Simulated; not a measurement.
**Convergence study of the k-point mesh for the (001) slab of Cd (cut from a parent of space group no. 194; 4 atoms in the cell)**

```xyz
4
Lattice="2.9711 0.0000 0.0000 -1.4855 2.5730 0.0000 0.0000 0.0000 22.4047" Properties=species:S:1:pos:R:3 pbc="T T T"
Cd     1.4855     0.8577     9.8016
Cd     0.0000     1.7153     7.0000
Cd     1.4855     0.8577    15.4047
Cd     0.0000     1.7153    12.6031
```

Level of theory: PBE (plane waves, PAW).

Base settings: basis.ecutwfc = 30.9 Ry; kpoints.mp_grid.grid = 12 12 1; hamiltonian.xc = pbe; hamiltonian.pseudopotentials = {kind: paw} (the program's default PAW files); scf.occupations.method = gaussian; scf.occupations.width = 0.0073 Ry.

Only quantities that move along the ladder and can be compared are tabulated.

The count of work is k-points × plane waves × bands × iterations; it is no time. 

The starting cell has typed, rounded lattice constants, without a prior relaxation at this level. The slab is cut from that crystal, and its faces are unrelaxed. Its lattice was rescaled by up to half a per cent.

Steps (kpoints.mp_grid.grid): 3 3 1; 4 4 1; 5 5 1; 6 6 1; 7 7 1; 8 8 1; 9 9 1; 11 11 1; 12 12 1; 13 13 1; 15 15 1; 17 17 1; 20 20 1; 24 24 1; 28 28 1; 33 33 1.

Q: What is the coarsest kpoints.mp_grid.grid that holds the forces within 0.01 eV/Å?

A: Not settled: the last two steps still differ by 0.017 eV/Å, over half the tolerance, so the ladder does not show it.

Q: What is the coarsest kpoints.mp_grid.grid that holds the free energy within 2 meV/atom?

A: Not settled: the last two steps still differ by 1.7 meV/atom, over half the tolerance, so the ladder does not show it.

```tsv
kpoints.mp_grid.grid	free energy less the last step's (meV/atom)	largest difference of a force vector from the last step's (eV/Å)	count of work / last
3 3 1	136.79	0.174	0.037
4 4 1	4.44	0.299	0.062
5 5 1	56.32	0.050	0.069
6 6 1	23.26	0.203	0.086
7 7 1	-11.32	0.178	0.086
8 8 1	28.15	0.192	0.12
9 9 1	-10.66	0.058	0.13
11 11 1	4.79	0.082	0.17
12 12 1	-1.32	0.061	0.23
13 13 1	-0.55	0.083	0.26
15 15 1	-5.17	0.014	0.29
17 17 1	-1.15	0.019	0.31
20 20 1	1.70	0.004	0.48
24 24 1	0.41	0.038	0.66
28 28 1	1.71	0.017	0.86
33 33 1	0.00	0.000	1.0
```

Keys are those of the program.
